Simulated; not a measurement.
Defect: Zn-vacancy pair (Zn on one host Al site, one Al site vacant) in fcc Al, neutral cell. Calculation: PBE, PAW (plane waves to 420 eV).

Input file:

Input:
```yaml
crystal:
  lattice:
    - [8.08391855, 0.0, 0.0]
    - [0.0, 8.08391855, 0.0]
    - [0.0, 0.0, 8.08391855]
  atoms:
    - { symbol: Zn, position: [0.0012166, 0.0035332, 0.006652] }
    - { symbol: Al, position: [-0.0004252, 0.0025749, 0.4985752] }
    - { symbol: Al, position: [0.0061337, 0.5014506, 0.0002424] }
    - { symbol: Al, position: [-0.0073538, 0.4932864, 0.4957861] }
    - { symbol: Al, position: [0.498519, -0.0007894, 0.0013785] }
    - { symbol: Al, position: [0.500835, 0.0000477, 0.4997535] }
    - { symbol: Al, position: [0.4986767, 0.5017654, -0.000954] }
    - { symbol: Al, position: [0.5004411, 0.5014085, 0.5019635] }
    - { symbol: Al, position: [0.000215, 0.2477856, 0.7513547] }
    - { symbol: Al, position: [0.0013239, 0.7522642, 0.2495379] }
    - { symbol: Al, position: [0.000928, 0.7534923, 0.7512893] }
    - { symbol: Al, position: [0.5006034, 0.2505311, 0.2488038] }
    - { symbol: Al, position: [0.5000615, 0.2524901, 0.7525268] }
    - { symbol: Al, position: [0.4993209, 0.7501711, 0.2511471] }
    - { symbol: Al, position: [0.5010337, 0.7503176, 0.7505646] }
    - { symbol: Al, position: [0.2410787, 0.0133114, 0.2590831] }
    - { symbol: Al, position: [0.249295, 0.0002683, 0.752842] }
    - { symbol: Al, position: [0.2407417, 0.4964196, 0.2550121] }
    - { symbol: Al, position: [0.2509748, 0.5033232, 0.7500669] }
    - { symbol: Al, position: [0.7607019, 0.0006227, 0.2433469] }
    - { symbol: Al, position: [0.751454, 0.0001926, 0.7543033] }
    - { symbol: Al, position: [0.7515547, 0.4968513, 0.2488999] }
    - { symbol: Al, position: [0.7506152, 0.5025055, 0.7507304] }
    - { symbol: Al, position: [0.2297234, 0.2493031, 0.0105795] }
    - { symbol: Al, position: [0.2526321, 0.2489704, 0.5070694] }
    - { symbol: Al, position: [0.2482712, 0.7536201, 0.0017084] }
    - { symbol: Al, position: [0.2509921, 0.751196, 0.5022528] }
    - { symbol: Al, position: [0.7531064, 0.2469366, -0.001917] }
    - { symbol: Al, position: [0.7461052, 0.2526411, 0.5008641] }
    - { symbol: Al, position: [0.7515561, 0.7525887, 0.0010985] }
    - { symbol: Al, position: [0.749289, 0.7522301, 0.5012444] }
  symmetry: { detect: false }
basis:
  ecutwfc: 420
  ecutrho_ratio: 4
  xc_grid: 2
kpoints:
  mp_grid: { grid: [3, 3, 3], shift: [0.5, 0.5, 0.5] }
hamiltonian:
  xc: pbe
  dispersion: none
  pseudopotentials: { kind: paw }
scf:
  occupations: { method: fermi_dirac, width: 0.1 }
  n_extra_bands: 19
  lower_state_search: "off"
relax:
  f_tol: 0.025
  max_steps: 70
  adjacent_minimum: "off"
  escape_saddle: false
output:
  forces: true
```

Output (shortened: later set-up and iteration lines, positions, band rows cut):

```
Relaxation: its limit of steps is 70 (relax.max_steps)
WARN dft: RAYON_NUM_THREADS=4 ignored (pool sized by the plan → 4); use --threads N
Pseudopotentials: kind: paw
Pseudopotential: Zn, paw, valence charge 12
Pseudopotential: Al, paw, valence charge 3
Functional definition: PBE
Crystal: 31 atoms, lattice volume = 528.282 Å³
Basis set: ecut = 420 eV, 10395 PW (Γ), exchange–correlation on 120×120×120 points (8 copies of the dense FFT grid, shifted against one another)
Bands: 70, of which v1, the nominal top of the filled ones, is band 51 counted from 1 (50 counted from 0)
Symmetry: 1 space group operations
k-points: 14 of 27 (time reversal used)
Initial density: superposition of atomic densities (neutral atoms: chi_scale 0, normalization atom), corrected by the library's trained network
Initial wavefunctions: pseudopotential atomic-orbital guess
Eigensolver: davidson
Functional: x = pbe(κ = 0.804, μ = 0.2195149727645171), c = pbe(β = 0.06672455060314922)
SCF iter   1: F=—  HF=-19443.065096 eV  |F-HF|=—  |Δ(HF+E_count)|=         —  Δρ=1.56e-3  dr2=8.62e-2  ethr=1.77e-3  ⟨swp⟩=7.4  Hψ=5063  notcnv=0
all-band conjugate gradients solve this SCF's bands
preconditioner: auto → Kerker (q_TF=auto, 2.074 Å⁻¹)
SCF iter   2: F=—  HF=-19443.060168 eV  |F-HF|=—  |Δ(HF+E_count)|=   4.93e-3  Δρ=7.94e-4  dr2=2.05e-2  ethr=8.45e-5  ⟨swp⟩=1.8  Hψ=1577  notcnv=0
SCF iter   3: F=—  HF=-19443.058526 eV  |F-HF|=—  |Δ(HF+E_count)|=   1.64e-3  Δρ=4.82e-4  dr2=8.27e-4  ethr=2.01e-5  ⟨swp⟩=2.1  Hψ=1581  notcnv=0
SCF iter   4: F=—  HF=-19443.057962 eV  |F-HF|=—  |Δ(HF+E_count)|=   5.64e-4  Δρ=2.06e-4  dr2=2.12e-4  ethr=8.11e-7  ⟨swp⟩=2.0  Hψ=1678  notcnv=0
SCF iter   5: F=—  HF=-19443.057917 eV  |F-HF|=—  |Δ(HF+E_count)|=   4.42e-5  Δρ=5.75e-5  dr2=3.48e-5  ethr=2.07e-7  ⟨swp⟩=2.0  Hψ=1195  notcnv=0
SCF iter   6: F=-19443.057927 eV  HF=-19443.057926 eV  |F-HF|=1.73e-7  |Δ(HF+E_count)|=   9.09e-6  Δρ=1.26e-5  dr2=2.46e-6  ethr=1.53e-8  ⟨swp⟩=4.4  Hψ=3260  notcnv=0
SCF 1 converged in 6 iterations: F = -19443.057927 eV  dr2 = 2.46e-6
relax step   1: F+E_penalty+E_count = -19443.05792662 eV  Δ(F+E_penalty+E_count) = +0.000e0 eV  max|allowed force component| = 4.003e-1 eV/Å  Δτ_max = 0.0000 Å  (6 SCF iters, dr2 threshold 1.56e-5 eV, accepted)
density extrapolation: transplant  |δρ|_rms = 2.215e-2 e/Å³  SAD shift = 2.560e-2 e/Å³
SCF 2 converged in 6 iterations: F = -19443.172764 eV  dr2 = 8.72e-7
relax step   2: F+E_penalty+E_count = -19443.17276425 eV  Δ(F+E_penalty+E_count) = -1.148e-1 eV  max|allowed force component| = 5.839e-2 eV/Å  Δτ_max = 0.1003 Å  (6 SCF iters, dr2 threshold 1.00e-5 eV, accepted)
density extrapolation: transplant  |δρ|_rms = 2.209e-2 e/Å³  SAD shift = 2.372e-2 e/Å³
SCF 3 converged in 6 iterations: F = -19443.179766 eV  dr2 = 7.73e-8
relax step   3: F+E_penalty+E_count = -19443.17976612 eV  Δ(F+E_penalty+E_count) = -7.002e-3 eV  max|allowed force component| = 1.009e-2 eV/Å  Δτ_max = 0.0384 Å  (6 SCF iters, accepted)
SCF converged after 6 iterations
Free energy (F): -19443.179766 eV
Harris-Foulkes:  -19443.179766 eV  (|F-HF|=2.59e-8)
Internal energy: -19442.688451 eV  (E = F + TS)
E sigma→0 (E₀):  -19442.934108 eV
Entropy (-TS):   -0.491315 eV (-15.849 meV/atom)
Fermi energy:    7.604694 eV
--- Per-component energies (eV) ---
  E_band       = 306.056248
  E_kinetic    = 805.818890
  E_local      = -2216.620816  (includes V_loc(G=0)·N_el)
  E_nonlocal   = 919.407600
  E_hartree    = 1106.340955
  E_xc         = -1325.229560
  E_vxc        = -915.446027  (∫ρ·V_xc dr)
  E_paw        = -15843.670396  (= ΣΔE_a)
  E_vpaw       = -499.791277  (= ΣTr[D̂ρ^β])
  E_aug_tail   = -0.000424  (compensation charges beyond the density's cutoff)
  E_ewald      = -2888.734699
  E_smearing   = -0.491315  (= −TS)
  E_closure    = 0.000000  (closes the sum)
  Σ components = -19443.179766   (vs F -19443.179766, Δ=0.00e0)
  [band-id]    e_kinetic+e_local+e_nonlocal+2·e_hartree+e_vxc+e_vpaw+e_augmentation_tail = 306.049856   (vs E_band 306.056248, Δ=-6.39e-3)
--- Forces (eV/Å), atoms counted from 1 ---
  atom   1  Zn    -0.00124050    -0.00179767     0.00230134
  atom   2  Al     0.00014792     0.00218850     0.00516638
  atom   3  Al    -0.00302226    -0.00229455    -0.00252971
  atom   4  Al    -0.00073776    -0.00643313     0.00088250
  atom   5  Al    -0.00446173    -0.00284885    -0.00442905
  atom   6  Al    -0.00293155    -0.00551046    -0.00415877
  atom   7  Al    -0.00234992    -0.00269815    -0.00519795
  atom   8  Al    -0.00121886     0.00370495    -0.00105119
  atom   9  Al     0.00015416     0.00001945    -0.01009238
  atom  10  Al    -0.00233164    -0.00192731    -0.00332465
  atom  11  Al    -0.00293705    -0.00140422    -0.00282337
  atom  12  Al     0.00513611    -0.00239325    -0.00411310
  atom  13  Al     0.00050487    -0.00278912    -0.00166785
  atom  14  Al    -0.00202884     0.00211439     0.00007702
  atom  15  Al    -0.00152628     0.00071330    -0.00382895
  atom  16  Al     0.00556741    -0.00143422    -0.00459931
  atom  17  Al     0.00941717     0.00053048     0.00205747
  atom  18  Al     0.00473987     0.00611752    -0.00207165
  atom  19  Al     0.00301299     0.00421634     0.00337664
  atom  20  Al    -0.00277774    -0.00193101     0.00269084
  atom  21  Al     0.00032802     0.00218739    -0.00087080
  atom  22  Al     0.00142119     0.00477539     0.00364819
  atom  23  Al     0.00582623     0.00487997     0.00096953
  atom  24  Al    -0.00309503     0.00428555     0.00058067
  atom  25  Al    -0.00601929    -0.00011245     0.00862302
  atom  26  Al     0.00895304    -0.00091550     0.00114445
  atom  27  Al    -0.00205621     0.00023704     0.00345829
  atom  28  Al    -0.00220451    -0.00163158     0.00258212
  atom  29  Al    -0.00002092     0.00102414     0.00292290
  atom  30  Al    -0.00706270    -0.00117877     0.00555686
  atom  31  Al     0.00281062     0.00033355     0.00474158
  max |Σ_I F_I| component: 2.77e-5 eV/Å
--- Band table ---
  band table: none
--- Relaxed structure (3 steps of the walk, 3 accepted, 0 SCFs on fresh bases) ---
  F+E_penalty+E_count = -19443.17976612 eV   max|allowed force component| = 1.009e-2 eV/Å
```
